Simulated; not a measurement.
Cost and result by functional for the surface energy of the (10-1) surface of monoclinic ZrO2 in its 1x1 cell (cut with top plane O, bottom plane O), outermost plane spacing 0.60 Å in the ideal cut, in the program (plane waves, PAW). Single points on the PBE structure, on one kind of machine; costs are rough ratios of the slab run's core time (references not counted) to the cheapest single point. r2SCAN's cost holds its higher cutoff (500 against 420 eV). Differences are taken against HSE06 for comparison alone: no measured value is at hand, so the table doesn't rank accuracy. HSE06 ran on a coarser k-mesh, which lowers its cost and may add a little to its shift (not tested here).

Model: 36-atom slab, O24Zr12, 11.8 Å thick at the start, 5x4x1 mesh, Fermi-Dirac 0.025 eV, dipole correction, all atoms relaxed; start symmetry kept, larger cells not searched; no spin, no spin-orbit, no U. These notes are the PBE run's.

```
functional                     relative cost  surface energy (J/m²)  less HSE06 (J/m²)
-----------------------------  -------------  ---------------------  -----------------
RPBE                                       1                   1.01              -0.37
PBEsol                                     1                   1.39               0.01
LDA                                        1                   1.60               0.22
r2SCAN                                     2                   1.49               0.11
HSE06                                     20                   1.38               0.00
PBE (the relaxed run's value)              –                   1.22              -0.16
```

The values span 0.59 J/m², while the single points' costs differ by a factor of roughly 20. Differences are of unrounded values.

The program is a code for electronic structure.
